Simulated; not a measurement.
Start of a relaxation of Be(Se,Te) alloy cell Be2SeTe (zinc blende start), prepared with a machine-learned potential:

```
CELL_PARAMETERS angstrom
      0.00232     5.39793     5.40279
      5.40511     0.00000     5.40511
      5.40279     5.39793     0.00232
ATOMIC_POSITIONS crystal
  Be 0.00737 0.00603 0.00737
  Be 0.00739 0.98714 0.49352
  Be 0.99291 0.50103 0.99291
  Be 0.99352 0.51194 0.50739
  Be 0.49352 0.98714 0.00739
  Be 0.50737 0.97923 0.50737
  Be 0.50739 0.51194 0.99352
  Be 0.49291 0.51314 0.49291
  Se 0.12570 0.12667 0.12570
  Te 0.12307 0.12692 0.62307
  Te 0.12449 0.62267 0.12449
  Se 0.12554 0.62446 0.62554
  Te 0.62307 0.12692 0.12307
  Te 0.62449 0.12835 0.62449
  Se 0.62554 0.62446 0.12554
  Se 0.62570 0.62194 0.62570
```

The numbers are results of PBE (plane waves to 420 eV, PAW), not measurements. Spin–orbit coupling is left out. Its k-point mesh 4×4×4, Fermi–Dirac width 0.01 eV.

Held fixed: nothing of the cell; free forces relaxed under 0.03 eV/Å.

Q: What does it relax into, and how much energy is released?

A: The energy falls by 0.052 eV, and the end has space group Ima2, which the start had and the run cannot lower.

```
CELL_PARAMETERS angstrom
      0.00152     5.42926     5.42752
      5.42904     0.00000     5.42904
      5.42752     5.42926     0.00152
ATOMIC_POSITIONS crystal
  Be 0.00606 0.00617 0.00606
  Be 0.00984 0.98886 0.48995
  Be 0.99453 0.49738 0.99453
  Be 0.98995 0.51135 0.50984
  Be 0.48995 0.98886 0.00984
  Be 0.50606 0.98172 0.50606
  Be 0.50984 0.51135 0.98995
  Be 0.49453 0.51356 0.49453
  Se 0.12519 0.12552 0.12519
  Te 0.12490 0.12510 0.62490
  Te 0.12495 0.62604 0.12495
  Se 0.12457 0.62543 0.62457
  Te 0.62490 0.12510 0.12490
  Te 0.62495 0.12405 0.62495
  Se 0.62457 0.62543 0.12457
  Se 0.62519 0.62409 0.62519
```
